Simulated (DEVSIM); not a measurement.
System: Au/ZrO2/p-Ge capacitor, at 300 K.

```
layer (left to right)  material  thickness (nm)  Na (cm⁻³)
---------------------  --------  --------------  ---------
1                          ZrO2            19.0          -
2                            Ge            2500     5.6e16
```

Metal gate on the left, work function 5.1 eV. Fixed charge at the semiconductor interface 0 cm⁻² (in units of +e); no interface traps.

The device is made up for the run: typed textbook-type constants, with dimensions and the other settings drawn at random. Values at 300 K.

| parameter | ZrO2 | Ge |
|---|---|---|
| gap (eV) | 5.7 | 0.664 |
| affinity (eV) | 2.6 | 4 |
| permittivity | 25 | 16 |
| Nc (cm⁻³) | - | 1.04e19 |
| Nv (cm⁻³) | - | 6e18 |

Model (solved in DEVSIM): 1D Poisson equation in equilibrium, Boltzmann statistics, complete ionisation; no quantum confinement or tunnelling. Metal contacts follow the ideal Schottky-Mott rule: no Fermi-level pinning, no interface dipoles.

Question: Tabulate band edges, carrier densities and field at 0.9 V on the gate.

Answer: Energies count from the Fermi level of the right contact; mesh points crowd at the junctions.

```tsv
x (μm)	Ec (eV)	Ev (eV)	n (cm⁻³)	p (cm⁻³)	field (V/cm)
0.000	1.600	-4.100	< 1e2	< 1e2	36000
0.001379	1.605	-4.095	< 1e2	< 1e2	36000
0.004191	1.615	-4.085	< 1e2	< 1e2	36000
0.01012	1.636	-4.064	< 1e2	< 1e2	36000
0.01638	1.659	-4.041	< 1e2	< 1e2	36000
0.01839	1.666	-4.034	< 1e2	< 1e2	36000
0.01952	0.271	-0.393	2.9e14	1.5e12	56000
0.02282	0.289	-0.375	1.4e14	3.0e12	54000
0.02946	0.324	-0.340	3.8e13	1.1e13	50000
0.04403	0.389	-0.275	3.0e12	1.4e14	40000
0.07688	0.488	-0.176	6.6e10	6.6e15	20000
0.1924	0.543	-0.121	7.9e9	5.5e16	130
0.4113	0.543	-0.121	7.8e9	5.6e16	≈ 0
0.9048	0.543	-0.121	7.8e9	5.6e16	≈ 0
1.926	0.543	-0.121	7.8e9	5.6e16	≈ 0
2.257	0.543	-0.121	7.8e9	5.6e16	≈ 0
2.403	0.543	-0.121	7.8e9	5.6e16	≈ 0
2.468	0.543	-0.121	7.8e9	5.6e16	≈ 0
2.503	0.543	-0.121	7.8e9	5.6e16	≈ 0
2.513	0.543	-0.121	7.8e9	5.6e16	≈ 0
2.517	0.543	-0.121	7.8e9	5.6e16	≈ 0
2.519	0.543	-0.121	7.8e9	5.6e16	≈ 0
```
